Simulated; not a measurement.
Cell and atoms of liquid or glassy (it is in mid-quench) In₉Ga₉Zn₉O₃₆H: The frame is taken from the quench, at a set temperature of 1667 K (mean kinetic temperature of the ramp that ends there 1817 K), run with the CHGNet potential and a short-range wall. O atoms were pushed apart under 1.9 Å during the dynamics, to hinder bonds among them. The volume is set by the preparation, not predicted. It is a model cell: composition and starting density were chosen by hand, and all elements were melted together. Formal charges leave 1 electron over. Levels lie close to the Fermi energy in this frame, and no moments were tried. The stretch lasted under a few ps.

```
CELL_PARAMETERS angstrom
      9.28391     0.00000     0.00000
      0.00000     9.28391     0.00000
      0.00000     0.00000     9.28391
ATOMIC_POSITIONS crystal
  In 0.12363 0.38784 0.07431
  In 0.06785 0.85987 0.52168
  In 0.80142 0.45855 0.86974
  In 0.98734 0.22279 0.48822
  In 0.48377 0.48796 0.88195
  In 0.24688 0.73059 0.15810
  In 0.72628 0.21458 0.11368
  In 0.75528 0.78985 0.69466
  In 0.12076 0.59978 0.76333
  Ga 0.08669 0.04622 0.20998
  Ga 0.56577 0.81141 0.39364
  Ga 0.04790 0.54215 0.42734
  Ga 0.41943 0.14326 0.09349
  Ga 0.58992 0.84190 0.03427
  Ga 0.61057 0.19844 0.72426
  Ga 0.92934 0.11704 0.86011
  Ga 0.33196 0.00505 0.48977
  Ga 0.73887 0.52793 0.53114
  Zn 0.95841 0.85230 0.92156
  Zn 0.81796 0.88620 0.24559
  Zn 0.34068 0.30473 0.52412
  Zn 0.75362 0.63192 0.22861
  Zn 0.26582 0.19945 0.79661
  Zn 0.37020 0.60134 0.53514
  Zn 0.61436 0.20798 0.41920
  Zn 0.43369 0.44716 0.24181
  Zn 0.34844 0.83013 0.81415
  O  0.08611 0.86988 0.28336
  O  0.97082 0.04639 0.66641
  O  0.99615 0.02359 0.01991
  O  0.09344 0.37641 0.56030
  O  0.41034 0.96727 0.98098
  O  0.78256 0.31774 0.49930
  O  0.87528 0.58596 0.68166
  O  0.16138 0.63733 0.53748
  O  0.61834 0.41418 0.70494
  O  0.44077 0.25666 0.89281
  O  0.20770 0.16582 0.09708
  O  0.55576 0.72855 0.20010
  O  0.54535 0.02597 0.44227
  O  0.70346 0.45856 0.05808
  O  0.76728 0.21838 0.88613
  O  0.41818 0.16054 0.66692
  O  0.20328 0.13804 0.41323
  O  0.02530 0.55319 0.96178
  O  0.90840 0.10519 0.28529
  O  0.69365 0.02492 0.69894
  O  0.84240 0.53634 0.36231
  O  0.80919 0.84028 0.43886
  O  0.25507 0.93031 0.66242
  O  0.47166 0.41517 0.42635
  O  0.35340 0.82429 0.35384
  O  0.22332 0.74615 0.94713
  O  0.13378 0.55272 0.24802
  O  0.00895 0.78931 0.74472
  O  0.59012 0.69708 0.56054
  O  0.33592 0.51521 0.71669
  O  0.67227 0.00684 0.17369
  O  0.58212 0.72019 0.83453
  O  0.80066 0.79905 0.05716
  O  0.07649 0.28806 0.84274
  O  0.35181 0.51416 0.07882
  O  0.50981 0.24798 0.23194
  H  0.80510 0.03492 0.72253
```

Method: PBE, scalar-relativistic without spin-orbit coupling (plane waves to 420 eV, PAW). Sampling: the zone centre alone; Fermi-Dirac width 0.1 eV; no spin polarisation, though the count of electrons is odd. One k-point is coarse where levels lie close to the Fermi energy, as here: forces can move by some tenths of an eV/Å on a denser mesh.

Problem. What static pressure (without the ions' kinetic part) does the frame have on this sampling and cutoff?

Solution. 3.80 GPa

Problem. Which atoms bear the largest forces, and how large is the r.m.s. force component?

Solution. In4 (5.39 eV/Å along [-0.49, -0.85, -0.17]), Ga16 (5.20 eV/Å along [0.90, 0.37, -0.22]), O31 (4.43 eV/Å along [0.53, 0.85, -0.01]), Zn22 (4.14 eV/Å along [-0.35, 0.10, -0.93]), Ga12 (3.99 eV/Å along [-0.44, -0.73, -0.52]), O35 (3.78 eV/Å along [0.26, 0.93, 0.25]), O37 (3.45 eV/Å along [0.41, 0.07, 0.91]), In3 (3.24 eV/Å along [0.79, 0.27, -0.55]). The r.m.s. component is 1.38 eV/Å.
